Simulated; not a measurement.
For TaGe₂ (model structure, started from the AlB2 type, P6/mmm, No. 191, 3 atoms in the cell), PBE (plane waves, PAW) gives:

- equilibrium lattice constant a = 4.682 Å
- c axis length = 2.721 Å
- cohesive energy = 4.96 eV/atom

Question: What does r²SCAN (plane waves, PAW) give for the same quantities?

Answer: 
- lattice constant a: 4.644 Å (falls by 0.8 %)
- lattice parameter c: 2.690 Å (drops by 1.1 %)
- cohesive energy: 4.92 eV/atom (drops by 0.04 eV/atom)

Changes are worked out from the printed values.

Unless a cell is named, each level is at its own relaxed cell (PBE 17.22, r²SCAN 16.74 Å³/atom).

Levels without +SOC leave out spin–orbit coupling, which shifts energies and cells of such heavy elements.

The program's density-functional and Hartree–Fock values are scalar-relativistic unless marked +SOC, with PAW data made under PBE.

A model structure was made by putting elements into a prototype or built by hand; it is no filed structure, need not be a known phase, and can be a saddle point held by its symmetry.
